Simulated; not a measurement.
The structure below, a hypothetical stacking of W2C layers that lies well above the P-3m1 stacking in energy, was relaxed with PBE-D3(BJ) (plane waves to 420 eV, PAW, spin-orbit coupling left out).

```yaml
crystal:
  lattice:
    - [1.49356, 0.86231, 5.08558]
    - [-1.49356, 0.86231, 5.08558]
    - [0.00000, -1.72462, 5.08558]
  atoms:
    - { symbol: W, position: [0.58516, 0.58516, 0.58516] }
    - { symbol: C, position: [0.00000, 0.00000, 0.00000] }
    - { symbol: W, position: [0.41484, 0.41484, 0.41484] }
```

Problem. Find the space group and the Wyckoff positions.

Solution. Space group R-3m, hexagonal axes (No. 166); a = 2.9871 Å, b = 2.9871 Å, c = 15.2568 Å, α = 90.00°, β = 90.00°, γ = 120.00°

```
atom  site  symmetry       x       y       z
----  ----  --------  ------  ------  ------
W       6c        3m  0.0000  0.0000  0.4148
C       3a       -3m  0.0000  0.0000  0.0000
```

Problem. Describe the coordination.

Solution. The crystal has 9 atoms in its conventional cell. Lattice parameters: a = 2.987 Å, b = 2.987 Å, c = 15.257 Å, α = 90.00°, β = 90.00°, γ = 120.00°. W has 3 C at 2.126 Å and 1 W at 2.599 Å and 9 W at 2.987–3.026 Å. C has 6 W at 2.126 Å (octahedral). (Neighbours: up to the widest gap in distance over summed covalent radii, below 1.35, at either atom; cation-cation and far metal-metal contacts left out.)

Relaxations keep the symmetry of their start, so a distortion to a lower symmetry or another phase is not found.

The program is a first-principles code.
